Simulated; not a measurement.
These are PBE (plane waves to 420 eV, PAW) values and carry that method's errors.

Planar average of the electrostatic potential across the slab, in eV from the Fermi level, for a constructed model of the (111) surface of fcc Ag, p(2x2) layer of Te, one a cell, on the site that continues the host's stacking (bottom of the slab: a bare face, its two planes held):

(z (Å), V (eV)): (3.67, 4.43); (3.95, 4.43); (4.24, 4.43); (4.52, 4.42); (4.80, 4.42); (5.08, 4.41); (5.37, 4.38); (5.65, 4.34); (5.93, 4.24); (6.21, 4.05); (6.50, 3.65); (6.78, 2.80); (7.06, 0.86); (7.34, -3.51); (7.63, -8.43); (7.91, -11.53); (8.19, -11.57); (8.47, -8.57); (8.75, -3.78); (9.04, 0.23); (9.32, 0.96); (9.60, -1.54); (9.88, -6.37); (10.17, -10.54); (10.45, -12.11); (10.73, -10.51); (11.01, -6.33); (11.30, -1.51); (11.58, 0.92); (11.86, -0.02); (12.14, -4.21); (12.43, -8.96); (12.71, -11.77); (12.99, -11.51); (13.27, -8.26); (13.56, -3.39); (13.84, 0.41); (14.12, 0.85); (14.40, -2.08); (14.69, -6.97); (14.97, -10.88); (15.25, -12.05); (15.53, -10.04); (15.81, -5.63); (16.10, -0.94); (16.38, 1.04); (16.66, -0.23); (16.94, -4.60); (17.23, -9.28); (17.51, -11.88); (17.79, -11.36); (18.07, -7.92); (18.36, -3.02); (18.64, 0.56); (18.92, 0.77); (19.20, -2.38); (19.49, -7.30); (19.77, -11.08); (20.05, -12.03); (20.33, -9.84); (20.62, -5.36); (20.90, -0.78); (21.18, 0.94); (21.46, 1.19); (21.75, 2.21); (22.03, 3.29); (22.31, 3.01); (22.59, 2.19); (22.88, 2.53); (23.16, 3.77); (23.44, 4.43); (23.72, 4.72); (24.00, 4.85); (24.29, 4.91); (24.57, 4.94); (24.85, 4.95); (25.13, 4.95); (25.42, 4.96); (25.70, 4.96); (25.98, 4.96); (26.26, 4.96); (26.55, 4.96)

Slab: 25 atoms, 14.4 Å thick at the start with caps and adatoms; k 8x8x1, smearing 0.1 eV, dipole-corrected; 8 atoms held, the rest relaxed; held to the start's symmetry, so lower structures may exist; no spin, no spin-orbit, no U. It is one candidate, not shown to be the stable structure of the face.

**Question.** The surface cell has an area of 29.81 Å². What dipole along the normal does the step between the two vacuum levels imply?

**Answer.** the top vacuum level lies 0.53 eV above the bottom one; p = −ε₀ A ΔV (ε₀ = 0.005526 e/(V·Å)) gives -0.09 e·Å a cell.
